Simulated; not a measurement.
**Carrier properties of TiPbO3 (P4mm)**

Input:

```
CELL_PARAMETERS angstrom
      3.85876     0.00000     0.00000
      0.00000     3.85876     0.00000
      0.00000     0.00000     4.26836
ATOMIC_POSITIONS crystal
  Ti 0.50000 0.50000 0.58314
  Pb 0.00000 0.00000 0.12345
  O  0.00000 0.50000 0.49398
  O  0.50000 0.00000 0.49398
  O  0.50000 0.50000 0.99565
```

Calculation: PBEsol with spin-orbit coupling, rigid bands (plane waves, PAW). How the cell was made: cell and atoms relaxed with PBEsol.

The band gap comes out as 1.68 eV, the hole conductivity mass (300 K, dilute) is 0.44 (x), 0.44 (y), 1.02 (z) mₑ and the effective density of states N_v (300 K) is 2.3e19 cm⁻³. The density-of-states mass, holes comes out as 0.94 mₑ and the Seebeck coefficient, p-type 1e19 cm⁻³, 300 K comes out as 285 μV/K. The best p-type power factor at 300 K for τ = 10 fs (best axis; densities from 1e16 to 1e21 cm⁻³ tried, whether or not they can be reached) is 8.3 μW/(cm·K²) at 1e20 cm⁻³.

Rigid bands; masses and Seebeck coefficients take one relaxation time τ for all states and one kind of carrier; polarons and phonon drag are left out.
